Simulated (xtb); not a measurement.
xtb 6.7.1, GFN2-xTB: c1ccc(-c2ccc(-c3ccc4c(c3)sc3ccccc34)s2)cc1, 38 atoms. The geometry is a generated start, not checked to be a minimum at this level.

| Property | Value |
|---|---|
| run flags | --grad |
| method | GFN2-xTB |
| --acc | 1 (default) |
| --etemp (K) | 300 (default) |
| basis functions | 122 |
| valence electrons | 114 |

One run each on 1 thread. Values of broydamp tried: 0.02, 0.05, 0.1, 0.2, 0.4 (default), 0.6, 0.8, 1.

Question: How does the count of SCC iterations change with broydamp, and where is it least?

Answer: Fewest SCC iterations, within one of each other: 0.2 with 12, 0.4 (default) with 12, 0.6 with 12, 0.8 with 13. The count rises to 18 at 0.02. All converge to one solution.

```csv
broydamp,SCC iterations,end
0.02,18,same solution
0.05,16,same solution
0.1,15,same solution
0.2,12,same solution
0.4 (default),12,same solution
0.6,12,same solution
0.8,13,same solution
1,14,same solution
```
